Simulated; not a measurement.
**CdTe, pressure series**

The reference is CdTe in the rock salt structure (space group Fm-3m, No. 225; a = 6.125 Å).

Cell and atoms are relaxed at each pressure.

Calculations: PBE, PAW, 420 eV (no spin-orbit coupling).

Notes on the quantities. enthalpy: H = E + PV relative to the base's energy.

```csv
case,enthalpy,density,shortest interatomic distance
base,–,6.94 g/cm³,3.063 Å
pressure −2 GPa,-0.37 eV/atom,6.61 g/cm³,3.113 Å
pressure −1 GPa,-0.18 eV/atom,6.78 g/cm³,3.086 Å
pressure 0.3 GPa,+0.05 eV/atom,6.98 g/cm³,3.056 Å
pressure 0.7 GPa,+0.12 eV/atom,7.04 g/cm³,3.048 Å
pressure 1.5 GPa,+0.26 eV/atom,7.15 g/cm³,…
pressure 3 GPa,+0.52 eV/atom,7.34 g/cm³,3.006 Å
pressure 5 GPa,+0.86 eV/atom,7.57 g/cm³,2.975 Å
pressure 7.5 GPa,+1.26 eV/atom,7.82 g/cm³,2.943 Å
pressure 10 GPa,+1.65 eV/atom,8.05 g/cm³,…
```

Question: Some entries are withheld; estimate them.

Answer: 
- pressure 1.5 GPa, shortest interatomic distance: 3.032 Å
- pressure 10 GPa, shortest interatomic distance: 2.914 Å

Load acts through the strain it causes; cell and atoms are relaxed under it. Stability against distortions was not tested. Competing high-pressure phases were not computed. All final runs are without spin polarisation. This is not the structure that CdTe has at room temperature and ambient pressure.
